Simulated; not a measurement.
# What uniaxial stress, 1 GPa compression along x does to BeSe

Base system: BeSe in the zinc blende structure (space group F-43m, No. 216; a = 5.162 Å). Axes: x, y, z lie along the cube axes.

Modification: uniaxial stress, 1 GPa compression along x; all other stress components relax to zero.

Method: DFT with r2SCAN, PAW potentials and a 500 eV plane-wave cutoff, no spin-orbit coupling. Γ-centred 11×11×11 mesh, Fermi–Dirac width 0.05 eV.

Volume per atom: 17.12 Å³ (base 17.19 Å³)
Space group: I-4m2 (No. 119) (base F-43m (No. 216))
Shortest interatomic distance: 2.232 Å (base 2.235 Å)
Energy relative to the base (free energy F): +0.5 meV/atom
Band gap: 3.01 eV (base 3.12 eV)
Gap character: indirect, Γ → M
Electron mass: 0.83 mₑ along k, 0.27 mₑ across (at X) (base 0.84 mₑ along k, 0.27 mₑ across (at X))
Hole mass: 0.25 mₑ along x, 0.47 mₑ across (at Γ)
Valence-band top at Γ (three highest levels, from the VBM): 0.00, -0.07, -0.07 eV (base 0.00, 0.00, 0.00 eV)
Strain response (xx, yy, zz): (−0.95, +0.28, +0.28) %

Cost of the whole job for the changed cell (relaxation, final SCF and bands): very roughly 80 core-seconds.

Effective masses come from finite differences of ±0.01 Å⁻¹. Along k means along the line from Γ to the band edge. Beyond what the load breaks, stability against distortions was not tested. Labels are those of the standard path for the cell's own space group.
